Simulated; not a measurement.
**silicon (1 1 1) on Si0.75Ge0.25, ordered (1 1 1) (film strained to the substrate, started from cuts of the bulks and a machine-learned relaxation; metallic at this level, with no gap by band count)**

A periodic stack without vacuum, silicon (1 1 1) on Si0.75Ge0.25, ordered (1 1 1) (film strained to the substrate, started from cuts of the bulks and a machine-learned relaxation; metallic at this level, with no gap by band count): substrate slab Ge5Si15, film Si16, surface cells [[1, 0], [0, 1]] and [[0, -1], [2, 0]], film strained by +1.1 and +1.1 %, outermost planes GeSi/Si and Si/Si as cut, which need not be the usual terminations and can put a slab off its formula.

The start was prepared with a machine-learned potential, and the result is one local minimum, with the in-plane cell held and forces under 0.04 eV/Å; the film can end far from its bulk form.

Level of theory: PBE (plane waves to 420 eV, PAW). Spin–orbit coupling is left out; the runs are not spin-polarised; PBE gaps are too small against experiment. Its k-point mesh 7×4×1, Fermi–Dirac width 0.05 eV.

The interface area is 26.5 Å², the period is 29.10 Å and the gaps between the outermost planes at the two interfaces is 2.17 and 1.26 Å. The Si–Si contacts across the interfaces within 1.22 times the sum of covalent radii is 5, mean 2.50 Å and the Ge–Si contacts across the interfaces within 1.22 times the sum of covalent radii comes out as 3, mean 2.67 Å. The two interfaces are unlike. At the closer one the film's outermost Si atoms have three neighbours in the film and three across the interface, six in place of diamond's four. The metallic result therefore belongs to this stack as cut, not to a junction that continues the diamond structure, and no band offsets are given.

```
Ge5Si31
1.0
    3.90956     0.00059     0.17024
   -3.90788     6.77518    -0.24819
    2.59661    -2.03235    29.26165
Ge Si
5 31
Cartesian
 -0.21817   5.74892   0.74552
  3.52123   1.27859   4.12877
 -0.53305   3.55862   7.18395
  3.24448  -0.90288  10.49155
  3.10411   1.34719  13.77610
  1.73790   2.43114   0.81835
 -0.35904   5.73232   3.19060
  1.60260   2.44013   3.21303
  1.56076   4.65489   4.08614
  3.41343   1.28831   6.54614
  1.45693   4.72084   6.46051
  1.42351   0.21042   7.26581
 -0.63514   3.55538   9.59995
  1.32275   0.27161   9.63861
  1.28354   2.48805  10.52666
  3.14432  -0.90502  12.87300
  1.18181   2.53447  12.93549
  1.15362   4.82880  13.58817
  3.01284   0.37852  15.98333
  1.06054   5.74520  15.80709
  2.88570  -0.89074  19.05299
  0.94060   2.51045  18.71499
  2.92383   1.31906  18.14062
  0.97028   4.81403  18.02080
  2.75789   3.65251  22.02582
  4.71223   0.30627  22.16065
  2.78769  -0.86027  21.38663
  0.83898   2.54373  21.12134
  2.61997   1.44262  25.20018
  0.66526   4.83385  25.07193
  2.65353   3.68502  24.39951
  4.60791   0.31675  24.52668
  2.44617  -0.72987  28.75040
  0.49872   2.56950  28.52695
  2.49818   1.45701  27.55781
  0.54275   4.86036  27.46253
```
